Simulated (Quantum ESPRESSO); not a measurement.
# Variants of one calculation on NiSbS (P2_13, 12 atoms in the cell)

Space group P2₁3 (No. 198); a = b = c = 5.929 Å, α = β = γ = 90.00°

| atom | site | symmetry | x | y | z |
|---|---|---|---|---|---|
| Ni | 4a | .3. | 0.0165 | 0.0165 | 0.0165 |
| Sb | 4a | .3. | 0.3722 | 0.3722 | 0.3722 |
| S | 4a | .3. | 0.6192 | 0.6192 | 0.6192 |

Base run A: PBEsol, PSlibrary PAW (PBE) pseudopotentials in Quantum ESPRESSO 7.5, self-consistent single point.

Its settings: ecutwfc = 50 Ry; ecutrho = 300 Ry; occupations = smearing; smearing = marzari-vanderbilt; degauss = 0.0147 Ry; input_dft = pbesol; K_POINTS = automatic 3 3 3 0 0 0; conv_thr = 1e-11 Ry; mixing_beta = 0.7.

The starting cell comes from a database of computed structures (which also holds hypothetical and non-ambient phases and stackings), without a prior relaxation at this level. Spin polarisation is off in every run but F, so a magnetic state, if there is one, cannot be reached in those runs. In the base run, with a pressure of about -3 GPa the cell is away from its equilibrium volume at this level. Without a gap this mesh is coarse (it stands for a supercell whose shortest vector is 18 Å).

ΔF is the free energy per atom less that of run A. A dash stands where there is no value to compare (another energy zero or no entropy term, no result, no spin, no clean gap, or a mesh too coarse for one). Total energies depend on the potentials, the functional and any Hubbard or dispersion term, so they are compared only between runs that share all of them.

Runs:
- B: ecutrho: 300 Ry → 400 Ry
- C: degauss: 0.0147 Ry → 0.011025 Ry
- D: degauss: 0.0147 Ry → 0.0073499 Ry; K_POINTS: automatic 3 3 3 0 0 0 → automatic 6 6 6 0 0 0
- E: ecutwfc: 50 Ry → 20 Ry; ecutrho: 300 Ry → 120 Ry
- F: opposed starting moments (2 -2 2 2 0 0 0 0 0 0 0 0 μB); nspin: default → 2
- G: nosym: default → true
- H: mixing_beta: 0.7 → 0.5; mixing_mode: default → plain
- I: ecutwfc: 50 Ry → 65 Ry; ecutrho: 300 Ry → 520 Ry; pseudopotentials: {Ni: Ni.pbe-n-kjpaw_psl.1.0.0.UPF, Sb: Sb.pbe-n-kjpaw_psl.1.0.0.UPF, S: S.pbe-n-kjpaw_psl.1.0.0.UPF} → {Ni: ni_pbe_v1.4.uspp.F.UPF, Sb: sb_pbe_v1.4.uspp.F.UPF, S: s_pbe_v1.4.uspp.F.UPF}
- J: mixing_beta: 0.7 → 0.6
- K: startingwfc: default → atomic

| run | ΔF (meV/atom) | pressure (GPa) | largest force (eV/Å) | k-points | valence electrons |
|---|---|---|---|---|---|
| A | 0.00 | -3.37 | 0.247 | 4 | 84 |
| B | 0.01 | -3.37 | 0.247 | 4 | 84 |
| C | -0.10 | -3.39 | 0.242 | 4 | 84 |
| D | -10.1 | -3.46 | 0.278 | 24 | 84 |
| E | 2288.3 | -101.13 | 0.181 | 4 | 84 |
| F | – | -3.37 | 0.247 | 6 | 84 |
| G | 0.00 | -3.37 | 0.247 | 14 | 84 |
| H | 0.00 | -3.37 | 0.247 | 4 | 84 |
| I | – | -2.98 | 0.248 | 4 | 156 |
| J | 0.00 | -3.37 | 0.247 | 4 | 84 |
| K | 0.00 | -3.37 | 0.247 | 4 | 84 |

Run E against A: The free energy rises by 2.29 eV/atom, the pressure goes from -3.37 to -101.1 GPa and the largest force goes from 0.247 to 0.181 eV/Å.

Run D against A: The free energy goes down by 10.1 meV/atom, the pressure moves little (-3.37 to -3.46 GPa) and the largest force goes from 0.247 to 0.278 eV/Å.

Run I against A: The pressure goes from -3.37 to -2.98 GPa and the largest force moves little (0.247 to 0.248 eV/Å).
